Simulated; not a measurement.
**FeB4: response to strain**

The reference is FeB4 (space group Pnnm, No. 58; non-magnetic).

```
FeB4
1.0
    4.46513     0.00000     0.00000
    0.00000     5.26065     0.00000
    0.00000     0.00000     2.98871
Fe B
2 8
Direct
  0.50000   0.00000   0.00000
  0.00000   0.50000   0.50000
  0.16169   0.87350   0.50000
  0.83831   0.12650   0.50000
  0.66169   0.62650   0.00000
  0.33831   0.37350   0.00000
  0.74957   0.81250   0.50000
  0.25043   0.18750   0.50000
  0.24957   0.68750   0.00000
  0.75043   0.31250   0.00000
```

Cartesian axes are those of the cell as printed.

Strains are applied to the cell and any free atomic positions relax; under biaxial strain the out-of-plane vector relaxes too.

Calculations: PBEsol (PAW, spin-orbit coupling left out).

Notes on the quantities. pressure: mean of the normal stresses, compression positive.

```csv
change,volume per atom,pressure
base,7.02 Å³,0.0 GPa
"biaxial strain −2.65 %, plane normal [001]",6.78 Å³,12.7 GPa
isotropic strain −5.31 %,5.96 Å³,66.9 GPa
uniaxial strain ε_xx = −2.28 %,6.86 Å³,6.1 GPa
```

The k-mesh was thinned below the usual density for a cell of low symmetry. Without a gap, meshes like the base's 9×8×14 leave anisotropic stresses uncertain by several tenths of a GPa, and small strain energies with them. No phonon test of stability was made. Seeded moments were not kept for the base. All final runs are without spin polarisation.
